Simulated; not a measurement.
**Effect of biaxial strain +3.42 %, plane normal [001], relaxed out of plane on GaAgS2**

The parent structure is GaAgS2 in the chalcopyrite structure (space group I-42d, No. 122; a = 5.651 Å, c = 10.499 Å). Axes: x, y, z lie along a, b, c of the conventional cell.

Perturbation: biaxial strain +3.42 %, plane normal [001], relaxed out of plane (Cartesian); in-plane vectors clamped, the third vector and the atoms free.

Level of theory: PBEsol (plane waves to 420 eV, PAW, spin-orbit coupling left out). Γ-centred 8×8×8 mesh, Fermi–Dirac width 0.05 eV.

The volume per atom rises by 0.307 Å³, from 20.96 Å³ to 21.26 Å³ and the space group is still I-42d (No. 122). The energy rises by 9.5 meV/atom and the pressure (mean of the normal stresses, compression positive) goes from zero to -13.8 kbar. The band gap remains 0.93 eV and the gap character stays direct at Γ. The width of the top valence band increases by 0.06 eV to 0.97 eV and the electron mass changes from 0.12 mₑ along c, 0.14 mₑ across (at Γ) to 0.12 mₑ out of plane, 0.14 mₑ in plane (at Γ). The valence-band top at Γ (three highest levels, from the VBM) becomes 0.00, -0.36, -0.36 eV (base: 0.00, -0.26, -0.26 eV) and the out-of-plane strain is -5.13 %. The ratio −ε⊥/ε∥ comes out as 1.50 and the mean in-plane stress (compression positive) is -2.1 GPa.

Final structure (turned so that z lies along the plane normal):

```
GaAgS2
1.0
    5.84458     0.00000     0.00000
    0.00000     5.84458     0.00000
    2.92229    -2.92229     4.97987
Ag Ga S
2 2 4
Direct
  0.25000   0.25000   0.50000
  0.00000   0.00000   0.00000
  0.75000   0.75000   0.50000
  0.50000   0.50000   0.00000
  0.40893   0.62500   0.75000
  0.84107   0.12500   0.75000
  0.12500   0.40893   0.25000
  0.62500   0.84107   0.25000
```

Cost of the whole job for the changed cell (relaxation, final SCF and bands): about 5 core-minutes (a rough figure).

Masses are band curvatures over ±0.01 Å⁻¹ around the edge. Gaps are read on the SCF mesh and a high-symmetry path. No phonon test of stability was made.

The program is a quantum-chemistry and plane-wave code.
